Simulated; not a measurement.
# (CdTe)4/(HgTe)12 zinc blende (001) superlattice on CdTe

A (001) superlattice of 4 double layers of CdTe and 12 of HgTe (both in the zinc blende type), in-plane lattice that of CdTe; the cell holds Cd4Te16Hg12.

Computed with PBE (plane waves to 420 eV, PAW). Spin–orbit coupling is left out; with elements this heavy it can move edges by tenths of an eV. Its k-point mesh 7×7×1, Fermi–Dirac width 0.01 eV.

- period: 53.34 Å
- in-plane lattice vector: 4.680 Å
- PBE gap of the superlattice over the mesh and listed points off it: under 0.05 eV

```xyz
32
Lattice="4.6798 0.0000 0.0000 0.0000 4.6798 0.0000 0.0000 0.0000 53.3381" Properties=species:S:1:pos:R:3 pbc="T T T"
Cd     0.0000     0.0000     0.0000
Te     2.3399     0.0000     1.6541
Cd     2.3399     2.3399     3.3081
Te     0.0000     2.3399     4.9622
Cd     0.0000     0.0000     6.6163
Te     2.3399     0.0000     8.2704
Cd     2.3399     2.3399     9.9244
Te     0.0000     2.3399    11.5785
Hg     0.0000     0.0000    13.2496
Te     2.3399     0.0000    14.9206
Hg     2.3399     2.3399    16.5917
Te     0.0000     2.3399    18.2628
Hg     0.0000     0.0000    19.9338
Te     2.3399     0.0000    21.6049
Hg     2.3399     2.3399    23.2760
Te     0.0000     2.3399    24.9470
Hg     0.0000     0.0000    26.6181
Te     2.3399     0.0000    28.2891
Hg     2.3399     2.3399    29.9602
Te     0.0000     2.3399    31.6313
Hg     0.0000     0.0000    33.3023
Te     2.3399     0.0000    34.9734
Hg     2.3399     2.3399    36.6445
Te     0.0000     2.3399    38.3155
Hg     0.0000     0.0000    39.9866
Te     2.3399     0.0000    41.6577
Hg     2.3399     2.3399    43.3287
Te     0.0000     2.3399    44.9998
Hg     0.0000     0.0000    46.6708
Te     2.3399     0.0000    48.3419
Hg     2.3399     2.3399    50.0130
Te     0.0000     2.3399    51.6840
```
